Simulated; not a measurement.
The complex Ru vacancy + Rh on the Ru site in hcp Ru (the Ru site; Ru 2.66 Å away) and its isolated parts, neutral cells.

The numbers are results of PBE, PAW (plane waves to 420 eV), not measurements. Cell and caveats: 48-site cell; 4×4×4 shifted k-points; not converged in cell size; the relaxation kept the symmetry of the starting site; flagged in the runs: for some of the defects a host that isn't quite at rest in this cell.

```tsv
defect	charge	E_f, elements as references (eV)
Ru vacancy	0	2.78
Rh on the Ru site	0	-0.03
```

Question: Is the complex bound, and by how much?

Answer: The complex has E_f = 2.66 eV: 2.78 + -0.03 − (2.66) = 0.09 eV. The positive sign means weak binding in this cell, but so small a value would need a check in a larger cell.
